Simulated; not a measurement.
## A computed series for WSi2: element substitutions

The parent structure is WSi2 (space group I4/mmm, No. 139; a = 3.2026 Å, c = 7.8157 Å).

Each row replaces one element on all its sites; cell and atoms are relaxed. Both substituted cells end much longer along c than the parent, so they are no longer close to its structure despite the same space group.

Levels (PAW): PBEsol (420 eV, no SOC); r2SCAN (500 eV, no SOC); PBEsol+SOC (420 eV, noncollinear with spin-orbit coupling).

Pressures by level, all at the geometries relaxed with PBEsol:

```tsv
case	PBEsol	r2SCAN	PBEsol+SOC
base	0.0 GPa	0.8 GPa	-0.1 GPa
Si → Mg	0.0 GPa	[?]	0.1 GPa
W → Te	0.0 GPa	[?]	0.2 GPa
```

Q: Complete the table.

A: 
- Si → Mg, r2SCAN: 1.4 GPa
- W → Te, r2SCAN: 1.6 GPa

The other levels were not relaxed again; they use the same geometry. The spin-orbit shifts are approximate. A substituted structure can be a hypothetical phase: it was relaxed in the symmetry of its start and not tested for stability. No run, the parent's included, allowed spin polarisation.
